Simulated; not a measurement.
The reference is GaN in the CsCl type structure (space group Pm-3m, No. 221; a = 2.7031 Å; a hypothetical phase, not in the database extracts checked; relaxed with 0.1 eV smearing). Axes: x, y, z lie along the cube axes.

Level of theory: PBEsol (PAW; 420 eV plane waves; spin-orbit coupling left out).

Strains are applied to the cell and any free atomic positions relax; under biaxial strain the out-of-plane vector relaxes too; under stress the whole cell relaxes.

One change was made to it. Results:

```csv
quantity,base,after
energy relative to the base (free energy F),0 meV/atom,+14 meV/atom
shortest interatomic distance,2.341 Å,2.373 Å
```

Q: Name the change that was made.
A. uniaxial strain ε_zz = +4.02 %
B. uniaxial strain ε_zz = +2.71 %
C. uniaxial stress, 0.5 GPa compression along z
D. biaxial strain −1.35 %, plane normal [001], relaxed out of plane

A: A, uniaxial strain ε_zz = +4.02 %. For comparison, the energy relative to the base in the other runs: uniaxial strain ε_zz = +2.71 % gives +6.5 meV/atom; biaxial strain −1.35 %, plane normal [001], relaxed out of plane gives +4.0 meV/atom; uniaxial stress, 0.5 GPa compression along z gives 0.0 meV/atom.

Stability under load was not tested beyond the relaxation. All final runs are without spin polarisation.
